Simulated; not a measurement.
## What x(Zr) = 0.25, 12 atoms, Cmmm does to HfO2

Start from HfO2 in the fluorite structure (space group Fm-3m, No. 225; a = 5.098 Å).

The other end (x = 1) is ZrO₂ in the fluorite structure (space group Fm-3m, No. 225): 11.16 Å³/atom, gap 3.32 eV; this end may not be an ambient phase.

The change: a fraction x = 0.25 of the Hf sites is given to Zr, ordered in a cell of 12 atoms (starting symmetry Cmmm) and fully relaxed.

Calculations: unnamed code, PBE, PAW, cutoff 420 eV, no spin-orbit coupling. Γ-centred 6×6×9 mesh, Fermi–Dirac width 0.05 eV, for the changed cell.

```json
[
 {"quantity": "density", "base": "10.55 g/cm³", "changed": "9.44 g/cm³", "shift": "-1.119 g/cm³"},
 {"quantity": "shortest interatomic distance", "base": "2.207 Å", "changed": "2.205 Å", "shift": "-0.002 Å"},
 {"quantity": "band gap", "base": "3.75 eV", "changed": "3.42 eV", "shift": "-0.322 eV"},
 {"quantity": "gap character (in this cell's own zone, which can be folded)", "base": "–", "changed": "indirect, T → Γ", "shift": "–"},
 {"quantity": "mixing energy", "base": "–", "changed": "0 meV/atom", "shift": "–"},
 {"quantity": "deviation of the volume from the linear (Vegard-type) interpolation", "base": "–", "changed": "0.0 %", "shift": "–"},
 {"quantity": "bowing parameter b of this ordering, from Eg = [1−x] Eg[0] + x Eg[1] − b x [1−x]", "base": "–", "changed": "1.1 eV", "shift": "–"},
 {"quantity": "mean first-shell distances", "base": "–", "changed": "Hf–O 2.208 Å (end compound 2.207 Å), Zr–O 2.214 Å (end compound 2.215 Å)", "shift": "–"}
]
```

These are small ordered cells, not random alloys; other orderings at the same x differ. With Hf present, leaving out spin-orbit coupling can change the band edges. No phonon test of stability was made. This is not the structure that HfO2 has at room temperature and ambient pressure. This is not the structure that ZrO2 has at room temperature and ambient pressure. k-point labels follow each cell's own Brillouin zone.
